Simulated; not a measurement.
Pt on monolayer 1H MoS2, one in a 3x3 cell, energies for each (79.0 Å²). Energies are against an atom of fcc Pt, without zero-point or thermal terms; each row is named by its start.

Host crystal: monolayer 1H MoS2, with a band gap (PBE, scalar-relativistic without spin-orbit coupling).

These are PBE (plane waves to 420 eV, PAW) values and carry that method's errors.

Which site binds most strongly?
(A) hollow S-S-S
(B) over Mo at depth 1.6 Å
(C) top S

B, over Mo at depth 1.6 Å. Adsorption energies: over Mo at depth 1.6 Å 2.70 eV; top S 3.12 eV; hollow S-S-S 3.28 eV.
